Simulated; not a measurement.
A structure of SnS2 on HfS2 (HfS2 octahedral (1T); SnS2 octahedral (1T); facing atoms over hollows or bridges; layers strained to one cell) off equilibrium:

```yaml
crystal:
  lattice:
    - [3.61773, 0.00000, 0.00000]
    - [-1.80887, 3.13305, 0.00000]
    - [0.00000, 0.00000, 26.96000]
  atoms:
    - { symbol: S, position: [0.66667, 0.33333, 0.33383] }
    - { symbol: Hf, position: [0.00000, 0.00000, 0.38761] }
    - { symbol: S, position: [0.33333, 0.66667, 0.44139] }
    - { symbol: S, position: [0.66667, 0.33333, 0.55638] }
    - { symbol: Sn, position: [0.33333, 0.66667, 0.61128] }
    - { symbol: S, position: [0.00000, 0.00000, 0.66617] }
```

Computed with PBE+D3(BJ) (plane waves to 420 eV, PAW). Scalar-relativistic, without spin–orbit coupling. Its k-point mesh 9×9×1, Fermi–Dirac width 0.01 eV. A dipole correction is on.

### Question
What forces act on the atoms (eV/Å, in the order given)?

### Answer
```tsv
atom	Fx	Fy	Fz
S1	0.000	0.000	-0.061
Hf2	0.000	0.000	0.042
S3	0.000	0.000	0.084
S4	0.000	0.000	-0.248
Sn5	0.000	0.000	-0.035
S6	0.000	0.000	0.217
```
